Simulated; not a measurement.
Here is the system:

```
CELL_PARAMETERS angstrom
      6.60466     0.00000     0.00000
      0.00000     5.38321     0.00000
      0.00000     0.00000     3.49152
ATOMIC_POSITIONS crystal
  Hg 0.61394 0.75000 0.75028
  Hg 0.38606 0.25000 0.24972
  Hg 0.88606 0.25000 0.25028
  Hg 0.11394 0.75000 0.74972
  O  0.86338 0.75000 0.09024
  O  0.13662 0.25000 0.90976
  O  0.63662 0.25000 0.59024
  O  0.36338 0.75000 0.40976
```

Computed with PBEsol+D3BJ with spin-orbit coupling, rigid bands (plane waves, PAW). Condition of this run: spin-orbit coupling switched on. How the cell was made: cell and atoms relaxed with PBEsol+d3bj.

### Question
Predict the hole conductivity mass (n e² τ/σ) at 300 K, by direction if it differs.

### Answer
1.45 (x), 0.73 (y), 6.6 (z) mₑ.

### Question
Predict the electron conductivity mass (n e² τ/σ) at 300 K, by direction if it differs.

### Answer
0.59 (x), 4.6 (y), 0.93 (z) mₑ.

### Question
And the band gap?

### Answer
1.14 eV at this level; semilocal functionals usually fall short of the measured gap.

Rigid bands, one relaxation time for all states, no polarons. Geometry: cell and atoms relaxed with PBEsol+D3(BJ).

Formula and space group known from diffraction (Crystallography Open Database), not checked to be the room-temperature form: HgO (Pnma). PBEsol with a dispersion correction tends to overbind, so the cell can be several per cent short, in bad cases over ten, which usually narrows a gap: HgO (Pnma).
